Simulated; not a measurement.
# Effect of pressure 18 GPa on NaNbO3

The reference is NaNbO₃ in the cubic perovskite structure (space group Pm-3m, No. 221; a = 3.9483 Å; a model cell).

The change: cell and atoms relaxed at a pressure of 18 GPa.

Calculations: r2SCAN (PAW, scalar-relativistic without spin-orbit coupling). Γ-centred 8×8×8 mesh, Fermi–Dirac width 0.05 eV.

The volume per atom drops by 0.91 Å³ to 11.40 Å³ and the density rises by 0.35 g/cm³ (4.42 g/cm³ → 4.77 g/cm³). The shortest interatomic distance drops by 5.0 pm (197.4 pm → 192.4 pm) and the enthalpy H = E + PV relative to the base's energy is +1.33 eV/atom. The band gap rises by 0.195 eV (2.09 eV → 2.28 eV) and the gap character is still indirect, R → Γ. The smallest direct gap goes up by 0.14 eV, from 2.88 eV to 3.02 eV and the mean gap deformation potential ΔEg/Δln V amounts to -2.5 eV. The width of the top valence band grows by 0.097 eV (1.09 eV → 1.18 eV).

Final structure:

```xyz
5
Lattice="3.8488 0.0000 0.0000 0.0000 3.8488 0.0000 0.0000 0.0000 3.8488" Properties=species:S:1:pos:R:3 pbc="T T T"
Na     0.0000     0.0000     0.0000
Nb     1.9244     1.9244     1.9244
O      0.0000     1.9244     1.9244
O      1.9244     1.9244     0.0000
O      1.9244     0.0000     1.9244
```

Cost of the whole job for the changed cell (relaxation, final SCF and bands): very roughly 26 core-seconds.

Load acts through the strain it causes; cell and atoms are relaxed under it. Whether these cells are dynamically stable was not tested. No other phases were tried under pressure. Many cubic perovskites are stable only at high temperature; tilts and polar distortions were not tested.
